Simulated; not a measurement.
Start of a relaxation of monoclinic HfO2 (0 0 1) on alpha cristobalite (0 0 1) (film strained to the substrate, started from cuts of the bulks and a machine-learned relaxation), prepared with a machine-learned potential:

```
CELL_PARAMETERS angstrom
      5.08305     0.00000     0.09331
      0.00000     5.08305     0.05313
      0.60329     0.76713    33.06947
ATOMIC_POSITIONS crystal
  Si 0.25298 0.23961 0.14800
  Si 0.98880 0.84328 0.04707
  Si 0.76796 0.31782 0.09270
  Si 0.30474 0.72718 0.20262
  O  0.27885 0.43295 0.18535
  O  0.46632 0.31313 0.11073
  O  0.84387 0.59507 0.06869
  O  0.96096 0.27211 0.12996
  O  0.26309 0.87135 0.02515
  O  0.27979 0.93667 0.16432
  O  0.59546 0.75549 0.22006
  O  0.81135 0.09218 0.05918
  Si 0.15994 0.18364 0.36395
  Si 0.78802 0.79574 0.25731
  Si 0.67611 0.28294 0.31092
  Si 0.35094 0.66653 0.40678
  O  0.21427 0.38421 0.40032
  O  0.36951 0.24216 0.32617
  O  0.72435 0.58408 0.29427
  O  0.86194 0.22448 0.34923
  O  0.08774 0.76915 0.23894
  O  0.18748 0.88234 0.38115
  O  0.60821 0.70998 0.42779
  O  0.74711 0.08916 0.27420
  Hf 0.07476 0.68515 0.56650
  Hf 0.14863 0.19058 0.51149
  Hf 0.56802 0.26532 0.58391
  Hf 0.63485 0.76667 0.64945
  O  0.79604 0.92433 0.59244
  O  0.40933 0.09491 0.63900
  O  0.32036 0.00679 0.55783
  O  0.00844 0.83701 0.50750
  O  0.33914 0.56345 0.61313
  O  0.85022 0.45996 0.62111
  O  0.87228 0.35984 0.54230
  O  0.37967 0.47113 0.53560
  Hf 0.03299 0.83345 0.73127
  Hf 0.13076 0.33171 0.66385
  Hf 0.53043 0.39398 0.74525
  Hf 0.58229 0.89085 0.81267
  O  0.75133 0.06227 0.75616
  O  0.36535 0.22895 0.80124
  O  0.26161 0.16445 0.71991
  O  0.90337 0.99729 0.67450
  O  0.30852 0.69483 0.77295
  O  0.81545 0.59743 0.78369
  O  0.82721 0.53214 0.70232
  O  0.34126 0.62947 0.69268
  Hf 0.96500 0.95556 0.89369
  Hf 0.08284 0.45232 0.82759
  Hf 0.47844 0.52108 0.91082
  Hf 0.47856 0.00766 0.96837
  O  0.70480 0.19968 0.92107
  O  0.36113 0.37066 0.96986
  O  0.20332 0.29359 0.88422
  O  0.84536 0.12685 0.83781
  O  0.24756 0.84065 0.93259
  O  0.74686 0.74512 0.94464
  O  0.76442 0.65505 0.86462
  O  0.27964 0.76207 0.85392
```

Computed with PBE (plane waves to 420 eV, PAW). Spin–orbit coupling is left out; the runs are not spin-polarised. Its k-point mesh 5×5×1, Fermi–Dirac width 0.05 eV.

Held fixed: cell quantities a, b, gamma; free forces relaxed under 0.04 eV/Å.

### Question
What does it relax into, and how much energy is released?

### Answer
The energy falls by 8.588 eV, and the end has space group P1.

```
CELL_PARAMETERS angstrom
      5.08025     0.00043     0.19276
      0.00421     5.08241    -0.09660
      1.29278    -0.18224    30.73862
ATOMIC_POSITIONS crystal
  Si 0.17952 0.20206 0.14757
  Si 0.88483 0.76766 0.03208
  Si 0.70689 0.27280 0.08904
  Si 0.23241 0.71000 0.20598
  O  0.18504 0.41085 0.18839
  O  0.40498 0.28578 0.11018
  O  0.79811 0.54807 0.06812
  O  0.89553 0.19667 0.12673
  O  0.18262 0.86083 0.03435
  O  0.21798 0.90854 0.16566
  O  0.52395 0.74607 0.22357
  O  0.70558 0.04621 0.04926
  Si 0.06514 0.21086 0.37983
  Si 0.70431 0.80154 0.26413
  Si 0.59831 0.31123 0.32263
  Si 0.16088 0.74120 0.43200
  O  0.14519 0.41237 0.42172
  O  0.29955 0.24075 0.34146
  O  0.61203 0.60567 0.30334
  O  0.79207 0.31113 0.36220
  O  0.01249 0.76489 0.24651
  O  0.01035 0.90842 0.39536
  O  0.44050 0.89785 0.43252
  O  0.67943 0.10291 0.28299
  Hf 0.17281 0.64429 0.54900
  Hf 0.30309 0.14966 0.48404
  Hf 0.66972 0.22583 0.56341
  Hf 0.70975 0.75617 0.63697
  O  0.89204 0.89554 0.57573
  O  0.48204 0.06950 0.62251
  O  0.42623 0.95618 0.53410
  O  0.04271 0.80078 0.48257
  O  0.42513 0.53309 0.59607
  O  0.93141 0.43788 0.60643
  O  0.99692 0.31829 0.52129
  O  0.49992 0.43513 0.51109
  Hf 0.09001 0.85013 0.72554
  Hf 0.20456 0.31802 0.65129
  Hf 0.58036 0.41194 0.73907
  Hf 0.61187 0.94265 0.81289
  O  0.80924 0.09273 0.75415
  O  0.38796 0.25607 0.79843
  O  0.33237 0.16341 0.71056
  O  0.96390 0.99858 0.66501
  O  0.35503 0.72036 0.76836
  O  0.84911 0.62554 0.78608
  O  0.89274 0.53682 0.69499
  O  0.40666 0.62645 0.68245
  Hf 0.03537 0.99932 0.90174
  Hf 0.10873 0.48788 0.83041
  Hf 0.52513 0.49987 0.92722
  Hf 0.45219 0.02923 0.99232
  O  0.75146 0.18225 0.94137
  O  0.31594 0.37154 0.98215
  O  0.27757 0.32341 0.88836
  O  0.87110 0.15932 0.84609
  O  0.30291 0.84379 0.94122
  O  0.75536 0.72126 0.98584
  O  0.82061 0.67294 0.88316
  O  0.31036 0.80332 0.85332
```
